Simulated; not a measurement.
The slab is C(111) 1x1 surface, 12 top atoms, 3 bilayers, bottom bilayer H-capped and fixed, every top atom capped by H; cell 7.5 x 8.7 Å; two neighbouring H replaced by OH; about 5 Å thick over the host's atoms, 36 atoms held. Level of theory: PBE-D3(BJ) (plane waves to 420 eV, PAW). Sampling: 2x1x1 k points. The slab states were run without spin polarisation. Results hold for this slab, coverage and mesh. All energies are electronic energies at 0 K, without vibrations. Each state was relaxed from one prepared geometry.

End state of this step: the surface fragment of SiH4 exchanges a second ligand with a neighbouring O-H group. Atoms near the product:

```
atom    x (Å)   y (Å)   z (Å)
------  -----  ------  ------
H(30)   1.256  -2.172   7.815
C(31)   2.518  -0.006   6.711
H(45)   2.517  -0.008   7.813
H(46)   3.818   2.150   7.814
H(61)   3.775  -2.176   7.815
H(76)   5.030  -0.004   7.815
O(96)   1.219   2.108   8.176
H(97)   3.454   0.061  10.304
Si(a0)  1.895   3.259   9.138
H(a2)   2.960   2.642   9.987
H(a3)   0.853   3.862  10.024
H(a4)   3.592  -0.677  10.293
```

Task: What energy does it take to move H2 into the gas, one a cell, with the surface relaxed behind it, and what are its closest contacts before it leaves?

Result: 0.07 eV. Its closest contacts to the rest of the cell: H(97)...H(a2) 2.65 Å, H(97)...H(45) 2.66 Å, H(a4)...H(45) 2.78 Å.
